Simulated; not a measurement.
Consider MgTe in the wurtzite structure (space group P6_3mc, No. 186; a = 4.561 Å, c = 7.412 Å).

Level of theory: PBEsol (PAW; 420 eV plane waves; scalar-relativistic without spin-orbit coupling).

Base values:

| Item | Value |
|---|---|
| Gap character | direct at Γ |
| Band gap | 2.39 eV |
| Valence-band top at Γ | 0.00, -0.02, -0.02 eV |

It is then changed as follows: cell and atoms relaxed at a pressure of 30 GPa.

How does this affect the gap character?

The gap character goes from direct at Γ to indirect, Γ → M.

What does the calculation give for the band gap after the change?

The band gap falls by 1.75 eV (2.39 eV → 0.64 eV).

What does the calculation give for the valence-band top at Γ after the change?

The valence-band top at Γ (three highest levels, from the VBM) goes from 0.00, -0.02, -0.02 eV to 0.00, -1.49, -1.49 eV.

At 30 GPa the cell is no longer wurtzite: it has relaxed to a layered form with five-coordinated atoms (space group P6_3/mmc, No. 194; a = 4.325 Å, c = 5.362 Å), so the changes above are those of a new structure and not of compressed wurtzite. With Te present, leaving out spin-orbit coupling can change the band edges. Load acts through the strain it causes; cell and atoms are relaxed under it. Stability against distortions was not tested. Tetrahedral semiconductors of this kind turn to denser phases somewhere between about 1 and 50 GPa; those were not computed, so compressed cells here can lie past the real transition. Along this pressure series the structure jumps between pressure 9 GPa and pressure 15 GPa; cells beyond that are another form of it. Labels are those of the standard path for the cell's own space group.
